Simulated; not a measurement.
ZnF2: biaxial strain −3.00 %, plane normal [001], relaxed out of plane

The reference is ZnF2 in the rutile structure (space group P4_2/mnm, No. 136; a = 4.801 Å, c = 3.175 Å). Axes: x, y, z lie along a, b, c of the conventional cell.

Modification: biaxial strain −3.00 %, plane normal [001], relaxed out of plane (Cartesian); in-plane vectors clamped, the third vector and the atoms free.

Calculations: Kohn–Sham DFT with the PBE functional, run with PAW and 420 eV plane waves, no SOC. Settings: 7×7×10 k-points, 0.05 eV Fermi–Dirac smearing.

| quantity | base | changed | shift |
|---|---|---|---|
| volume per atom | 12.20 Å³ | 11.83 Å³ | -0.37 Å³ |
| space group | P4_2/mnm (No. 136) | P4_2/mnm (No. 136) | – |
| shortest interatomic distance | 3.906 bohr | 3.782 bohr | -0.124 bohr |
| pressure (mean of the normal stresses, compression positive) | 0.00 GPa | 2.55 GPa | +2.55 GPa |
| band gap | 3.52 eV | 3.46 eV | -0.06 eV |
| width of the top valence band | 1.09 eV | 1.22 eV | +0.13 eV |
| electron mass | 0.41 mₑ along c, 0.45 mₑ across (at Γ) | 0.41 mₑ out of plane, 0.44 mₑ in plane (at Γ) | – |
| valence-band top at Γ (three highest levels, from the VBM) | – | 0.00, -0.43, -0.43 eV | – |
| out-of-plane strain | – | +3.05 % | – |
| ratio −ε⊥/ε∥ | – | 1.02 | – |

Cost of the whole job for the changed cell (relaxation, final SCF and bands): about 50 core-seconds (a rough figure).

Effective masses come from finite differences of ±0.01 Å⁻¹. Whether these cells are dynamically stable was not tested.
